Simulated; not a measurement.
Start from ZnSiP2 in the chalcopyrite structure (space group I-42d, No. 122; a = 5.3531 Å, c = 10.4452 Å). Axes: x, y, z lie along a, b, c of the conventional cell.

Calculations: DFT with PBEsol, PAW potentials and a 420 eV plane-wave cutoff, no spin-orbit coupling.

Strains are applied to the cell and any free atomic positions relax.

One change was made to it. Results:

```tsv
quantity	base	after
band gap	1.16 eV	1.09 eV
valence-band top at Γ (three highest levels, from the VBM)	0.00, -0.12, -0.12 eV	0.00, -0.16, -0.16 eV
electron mass	1.4 mₑ along c, 0.25 mₑ across (at Γ)	1.4 mₑ along z, 0.25 mₑ across (at Γ)
energy relative to the base (free energy F)	0 meV/atom	+0.5 meV/atom
gap character	direct at Γ	direct at Γ
```

Problem. Name the change that was made.
(A) uniaxial strain ε_zz = −2.25 %
(B) uniaxial strain ε_zz = −0.75 %
(C) uniaxial strain ε_zz = −1.50 %

Solution. B, uniaxial strain ε_zz = −0.75 %. For comparison, the band gap in the other runs: uniaxial strain ε_zz = −1.50 % gives 1.02 eV; uniaxial strain ε_zz = −2.25 % gives 0.94 eV.

Effective masses come from finite differences of ±0.01 Å⁻¹. Whether these cells are dynamically stable was not tested.
